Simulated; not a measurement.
Consider a 40-atom cell of (Ga,In)2O3 started in the corundum structure, site fractions Ga 0.250, In 0.750, short-range order 0.00 among the nearest mixed sites of the first mixed sublattice (0 is random, a negative value favours unlike neighbours), space group P1 at the end. Its start:

```xyz
40
Lattice="0.0032 -6.3044 -4.8263 -5.4584 3.1552 -4.8267 5.4558 3.1501 -4.8271" Properties=species:S:1:pos:R:3 pbc="T T T"
In     2.7055     1.6320    -7.6099
Ga    -2.6927     1.5710    -7.5244
In    -0.0488    -3.1861    -7.6213
Ga     0.0332    -0.0856   -12.4500
In    -2.8089    -1.5401    -6.8614
In     2.8221    -1.5788    -6.8417
In    -0.0460     3.1877    -6.8893
In     0.0286    -0.0763    -2.0393
In     2.7822     1.5172    -4.4363
Ga    -2.8143     1.5717    -4.5494
In     0.0465    -3.1805    -4.4315
In    -0.0376     0.0922    -9.3134
In    -2.7187    -1.6046   -10.0002
In     2.7219    -1.5817    -9.9932
Ga     0.0735     3.2273    -9.9784
In    -0.0567     0.0004    -5.1927
O     -1.5341    -0.1031   -10.9892
O     -1.6302    -3.1071    -5.9870
O     -4.3197     1.4818    -5.9770
O      1.1075     1.5892    -6.0162
O      1.6948    -0.1349    -3.5520
O      1.6081     3.2304    -8.5581
O      4.4943    -1.7419    -8.4127
O     -1.1279    -1.5579    -8.4524
O      0.8090    -4.5736    -6.0571
O      0.8129    -1.2872   -10.9492
O      3.7402     0.1894    -5.9961
O     -1.9857     0.2735    -6.0721
O     -0.6908     4.6220    -8.4922
O     -1.0277     1.3906    -3.6641
O     -3.4417    -0.0346    -8.4295
O      1.9283    -0.1718    -8.4200
O     -2.0133     2.8792    -6.0161
O      3.5281     2.9709    -6.0391
O      0.7060     1.5680   -10.7963
O      0.8386    -1.7519    -6.0400
O      1.9104    -3.0006    -8.4586
O     -3.6252    -3.0848    -8.4539
O     -0.8121    -1.4126    -3.6324
O     -0.9478     1.8183    -8.4089
```

The mixing enthalpy is taken against the end members in the corundum type (which need not be the stable form of Ga2O3 and In2O3), relaxed in the same cell and mesh.

Values marked by level come from PBE (plane waves to 420 eV, PAW); PBE with spin-orbit coupling (plane waves to 420 eV, PAW). Geometries and values that name no level are of the first. Values not marked SOC have no spin–orbit coupling; PBE gaps are too small against experiment. Its k-point mesh 3×3×3, Fermi–Dirac width 0.01 eV.

```tsv
end member	weight	volume per atom (Å³)
Ga2O3	0.250	10.06
In2O3	0.750	13.24
```

### Question
Predict the alloy's volume, bond lengths, mixing enthalpy and gap.

### Answer
- volume per atom: 12.45 Å³
- In–O bonds (within 1.22 times the sum of covalent radii): 2.214 Å on average, from 2.114 to 2.441 (72)
- Ga–O bonds (within 1.22 times the sum of covalent radii): 2.053 Å on average, from 1.949 to 2.237 (22; the longest Ga–O contacts of the sixfold sites lie past this cut and are left out, so the mean and maximum over full octahedra are higher)
- mixing enthalpy per site of the mixed sublattice: 67 meV
- departure of the mean lattice parameter from Vegard's line: under 0.15 %
- PBE gap over the mesh and listed points off it: 1.12 eV
- PBE+SOC gap over the mesh and listed points off it: 1.12 eV
